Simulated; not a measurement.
The parent structure is an 8-atom supercell of C in the graphite type structure (space group P6_3/mmc, No. 194; layered, stacked along the Cartesian z axis) at its relaxed geometry.

```yaml
crystal:
  lattice:
    - [3.69747, -2.13473, 0.00000]
    - [1.23249, 2.13473, 0.00000]
    - [0.00000, 0.00000, 6.72886]
  atoms:
    - { symbol: C, position: [0.00000, 0.00000, 0.25000] }
    - { symbol: C, position: [0.50000, 0.50000, 0.25000] }
    - { symbol: C, position: [0.00000, 0.00000, 0.75000] }
    - { symbol: C, position: [0.50000, 0.50000, 0.75000] }
    - { symbol: C, position: [0.83333, 0.50000, 0.25000] }
    - { symbol: C, position: [0.33333, 0.00000, 0.25000] }
    - { symbol: C, position: [0.16667, 0.50000, 0.75000] }
    - { symbol: C, position: [0.66667, 0.00000, 0.75000] }
```

The values are results of plane-wave PAW DFT at the PBE-D3(BJ) level (unnamed code 420 eV), no SOC, earlier PAW set, not measurements.

For the base:

The pressure is 0.0 GPa.

One thing is altered: a neutral Li interstitial (started 1.81 Å from the nearest host atom), atoms relaxed at fixed cell, starting from a slightly rattled geometry.

Problem. What happens to the largest displacement of a host atom from its site in the perfect cell?

Solution. The largest displacement of a host atom from its site in the perfect cell is 0.73 Å. It is mostly a sliding of whole layers, from AB to AA stacking, and not a local distortion around the Li.

Problem. What happens to the final site of the added atom?

Solution. The final site of the added atom comes out as 12 C at 2.29 Å, between two hexagons that face each other. Its own periodic copies are nearly as close, at 2.46 Å.

Problem. What happens to the pressure?

Solution. The pressure goes from zero to 6.4 GPa.

The cell is small, so the values, the pressure among them, are those of a hypothetical ordered compound with closely spaced rows of Li; dilute-limit values will differ. The mesh was chosen for an insulator and is coarse for the gapless case. The final runs are not spin-polarised. The defect cell is not spin-polarised.
